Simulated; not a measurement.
Base system: MgSe in the rock salt structure (space group Fm-3m, No. 225).

```yaml
crystal:
  lattice:
    - [0.00000, 2.75402, 2.75402]
    - [2.75402, 0.00000, 2.75402]
    - [2.75402, 2.75402, 0.00000]
  atoms:
    - { symbol: Mg, position: [0.00000, 0.00000, 0.00000] }
    - { symbol: Se, position: [0.50000, 0.50000, 0.50000] }
```

Cartesian axes are those of the cell as printed.

Computed with PBE, PAW, 420 eV (scalar-relativistic without spin-orbit coupling).

Before the change:

```
Quantity                             Value
---------------------  -------------------
Band gap                           1.77 eV
Valence-band top at Γ  0.00, 0.00, 0.00 eV
Smallest direct gap                2.40 eV
```

Now apply this change: a pure shear with ε_xy = ε_yx = 0.0200; the atoms relax in the strained cell.

Task: Predict the new band gap.

Result: The band gap shrinks by 0.23 eV (1.77 eV → 1.54 eV).

Task: Predict the new valence-band top at Γ.

Result: The valence-band top at Γ (three highest levels, from the VBM) becomes 0.00, -0.20, -0.37 eV (base: 0.00, 0.00, 0.00 eV).

Task: What happens to the smallest direct gap?

Result: The smallest direct gap decreases by 0.21 eV (2.40 eV → 2.19 eV).

Task: How does this affect the energy relative to the base?

Result: The energy increases by 4.4 meV/atom.

Whether these cells are dynamically stable was not tested.
